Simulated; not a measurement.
The slab is C(100) 2x1 dimer surface, 2 rows of 3 dimers, 6 layers, bottom layer H-capped and fixed, every top atom capped by H; cell 10.1 x 7.5 Å; about 4 Å thick over the host's atoms, 24 atoms held. Level of theory: PBE-D3(BJ) (plane waves to 420 eV, PAW). Sampling: 1x2x1 k points. Some slab states were started with spin and the others were run without it. A thicker slab, a larger cell or a denser mesh can move such energies by a tenth of an eV or more. Energies are static: no zero-point or thermal part. Each state was relaxed from one prepared geometry.

One H a cell is brought to C(100)-2x1:H. Relaxed result near the molecule:

```
atom   x (Å)  y (Å)  z (Å)
-----  -----  -----  -----
H(30)  3.134  3.145  7.371
H(46)  3.135  5.658  7.371
H(79)  5.668  3.145  7.371
H(95)  5.668  5.658  7.371
H(a0)  4.401  4.404  9.135
```

Q: What is the adsorption energy against the free H and the slab before, and how much of it is dispersion?

A: -0.05 eV (negative: bound); the D3 term gives -0.05 eV of it, the free H being spin-polarised. Its closest contacts to the rest of the cell: H(a0)...H(46) 2.51 Å, H(a0)...H(95) 2.51 Å, H(a0)...H(30) 2.51 Å.
